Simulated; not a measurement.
```
NiPt2
1.0
    2.72452     0.00000     0.00000
   -1.36226     2.35950     0.00000
    0.00000     0.00000    35.59900
Pt Ni
6 3
Direct
  0.33333   0.66667   0.24945
  0.66667   0.33333   0.31567
  0.00000   0.00000   0.38090
  0.33333   0.66667   0.44604
  0.66667   0.33333   0.51153
  0.00000   0.00000   0.57761
  0.33333   0.66667   0.63594
  0.66667   0.33333   0.68856
  0.00000   0.00000   0.74067
```
Starting moments (μB, in the order of the record's atoms Pt Pt Pt Pt Pt Pt Ni Ni Ni): 0.0 0.0 0.0 0.0 0.0 0.0 0.7 0.7 0.7.

Values marked by level come from PBE+D3(BJ) (plane waves to 420 eV, PAW); r2SCAN (plane waves to 500 eV, PAW). Geometries and values that name no level are of the first. Spin–orbit coupling is left out; the geometry lies near a switch of the D3 term's coordination numbers. Its k-point mesh 18×18×1, Fermi–Dirac width 0.05 eV. A dipole correction is on.

Problem. Name the layers and their stacking, and give its binding.

Solution. Ni, three planes-slab (1×1) on fcc Pt, six planes-slab (1×1), started at parallel, no shift (facing atoms over hollows or bridges; layers strained to one cell; started ferromagnetic); the local minimum reached from a spacing of 2.2 Å, and another start can end elsewhere.
| Item | Result |
|---|---|
| step of the vacuum level across the stack (top less bottom) | -1.03 eV |
| in-plane strain of Ni, three planes-slab against the same thin slab relaxed alone | +12.2 % |
| interaction energy of the frozen layers | -316.1 meV/Å² |
| interaction energy without the D3 term at this geometry | -223.5 meV/Å² |
| interaction energy at r2SCAN, without a dispersion term, at this geometry | -257.4 meV/Å² |
| work functions of the lower and upper faces | 5.74 and 4.71 eV |
